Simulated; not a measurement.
## Phonon-limited transport in Cu (P6_3/mmc)

Data:

```xyz
4
Lattice="2.5117 0.0000 0.0000 -1.2558 2.1752 0.0000 0.0000 0.0000 8.2797" Properties=species:S:1:pos:R:3 pbc="T T T"
Cu     0.0000     0.0000     0.0000
Cu     0.0000     0.0000     4.1399
Cu     0.0000     1.4501     2.0699
Cu     1.2558     0.7251     6.2098
```

Calculation: PBEsol, DFPT electron-phonon coupling, linearised Boltzmann equation (plane waves, PAW, scalar-relativistic). Geometry: relaxed with this functional, without spin-orbit coupling.

| Property | Value |
|---|---|
| resistivity at 300 K | 2.00 (x), 2.00 (y), 1.95 (z) μΩ·cm |
| resistivity at 77 K | 0.24 (x), 0.24 (y), 0.22 (z) μΩ·cm |
| electron mean free path at 300 K (weighted by the current that each state carries) | 35 (x), 35 (y), 38 (z) nm |
| resistivity times mean free path for one path shared by all states (from the Fermi surface's area) | 6.5 (x), 6.5 (y), 7.2 (z) ×10⁻¹⁶ Ω·m² |
| electron-phonon coupling λ | 0.134 |
| transport coupling λ_tr | 0.137 (x), 0.137 (y), 0.129 (z) |
| logarithmic mean phonon energy | 18.2 meV |
| density of states at the Fermi level | 0.62 states/(eV·spin·cell) |
| Drude plasma energy | 8.7 eV |
| Tc for μ* = 0.10 (anisotropic Eliashberg) | below 1 K |
| Tc for μ* = 0.13 (anisotropic Eliashberg) | below 1 K |

A metal at this level (no band gap). Only scattering by harmonic phonons is included (no impurities, grain boundaries, electron-electron scattering or thermal expansion). Spin-orbit coupling is left out. Halving the electron mesh (40x40x12) moves the resistivity by up to 6 % at 300 K, the mean free path by up to 2 %, the coupling by up to 2 %. Smearing 0.20 eV; phonons on a 6x6x2 q mesh, which this run doesn't test and which matters most at low temperature. Tc comes from the anisotropic Migdal-Eliashberg equations with μ*, a chosen number, referred to 21 meV.

Cu (P6_3/mmc) is not the form stable at room temperature and pressure; it is a metastable, high-pressure, high- or low-temperature or hypothetical form.
